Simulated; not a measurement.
A set of cells, compared by their band gap.

Cell A: In2O3 (bixbyite, Ia-3), 40 atoms in the cell, k-point mesh 5×5×5 on the run's own vectors.
```cif
data_In32O48
_chemical_formula_sum 'In32 O48'
_space_group_name_H-M_alt 'Ia-3'
_space_group_IT_number 206
_space_group_name_Hall '-I 2b 2c 3'
_cell_length_a 10.28512
_cell_length_b 10.28512
_cell_length_c 10.28512
_cell_angle_alpha 90.000
_cell_angle_beta 90.000
_cell_angle_gamma 90.000
loop_
_atom_site_label
_atom_site_type_symbol
_atom_site_symmetry_multiplicity
_atom_site_Wyckoff_symbol
_atom_site_fract_x
_atom_site_fract_y
_atom_site_fract_z
_atom_site_occupancy
In1 In 24 d 0.00000 0.25000 0.46625 1
In2 In 8 b 0.25000 0.25000 0.25000 1
O1 O 48 e 0.10979 0.34576 0.11808 1
```
(The calculation used a cell of 40 atoms; values per cell refer to that cell.)

Cell B: SnO2 (rutile, P4₂/mnm), 6 atoms in the cell, k-point mesh 10×8×8 on the run's own vectors.
Space group P4₂/mnm (No. 136); a = b = 4.8275 Å, c = 3.2380 Å, α = β = γ = 90.00°

```csv
atom,site,symmetry,x,y,z
Sn,2a,m.mm,0.0000,0.0000,0.0000
O,4f,m.2m,0.3066,0.3066,0.0000
```

Cell C: ZnO (wurtzite, P6₃mc), 4 atoms in the cell, k-point mesh 12×12×8 on the run's own vectors.
```xyz
4
Lattice="3.2799 0.0000 0.0000 -1.6400 2.8405 0.0000 0.0000 0.0000 5.2942" Properties=species:S:1:pos:R:3 pbc="T T T"
Zn     1.6400     0.9468     2.6504
Zn     0.0000     1.8937     0.0033
O      1.6400     0.9468     4.6573
O      0.0000     1.8937     2.0102
```

Plane-wave PAW calculations with the program, its PAW set soft_1, cutoff 420 eV, 500 eV for r2SCAN. The structures are at rest with PBE; other levels are single points on them. HSE06 runs on coarser k-point meshes, which give the PBE gaps of the finer ones within 0.03 eV. Neutral cells; Fermi-Dirac smearing of at most 0.05 eV in the solids, energies taken to zero width. The lattices are those relaxed with PBE, so at other levels the solids can be strained, which adds to the spread. Larger cells are relaxed from a start prepared with the learned potential CHGNet, on a coarser mesh till forces fall under 0.03 eV/Å, which some starts already meet. Cells are local rest points, mostly with their start's symmetry. Spin-orbit coupling is left out. A dispersion term ran beside these levels; it doesn't touch the electrons. Gaps are highest filled to lowest empty Kohn-Sham level on the run's k-point mesh, states of defects and surfaces included; edges off the mesh make the true gap smaller, and under 0.08 eV counts as none; a gap is called direct where the least direct separation is within 0.02 eV of it.

Task: Give the band gap (eV) at the level HSE06, cell by cell.

Result: 
```json
[
 {"cell": "A", "HSE06": "2.36"},
 {"cell": "B", "HSE06": "2.38"},
 {"cell": "C", "HSE06": "2.42"}
]
```

With HSE06 the value is lowest for A and highest for C.

Task: How do the other levels compare?

Result: 
```tsv
cell	PBE	r2SCAN
A	0.94	1.45
B	0.68 (direct)	1.34 (direct)
C	0.74 (direct)	1.17 (direct)
```

With PBE the value is lowest for B and highest for A. With r2SCAN the value is lowest for C and highest for A.
